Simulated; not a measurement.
Consider interstitial O in fcc Rh, neutral cell. The step: one O atom jumps by itself; the atom moves 1.66 Å along (-0.25, 0.25, -0.25) of the unit cell; the moving atom starts with neighbours 4 Rh at 1.90 Å and ends with 6 Rh at 2.05 Å. DFT values are from the program (plane-wave PAW, 420 eV unless said) in a cell of 32 host sites, spin-restricted, static, with no finite-size correction. Sites that were not tried may lie lower. For the PBE band: the saddle point's order was not checked, and it lies on a symmetry element of the cell, where a band can be held.

| Level | Forward barrier (eV) | Cost of the band or of the saddle's single point |
|---|---|---|
| CHGNet universal potential (has no charge state), its own band | 0.57 | - |
| PBE, a 2×2×2 k-point mesh shifted by half a step, band relaxed | 1.49 | roughly 26 core-minutes |
| PBE, a 4×4×4 k-point mesh shifted by half a step, same geometries | 1.38 | around 7 core-minutes (rough) |
| r2SCAN at 500 eV, a 2×2×2 k-point mesh shifted by half a step, same geometries | ? | about 2.7 core-minutes (a rough figure) |

### Question
Complete the blanks.

### Answer

- r2SCAN at 500 eV, a 2×2×2 k-point mesh shifted by half a step, same geometries, Forward barrier (eV): 1.61

The program is a code for electronic structure.
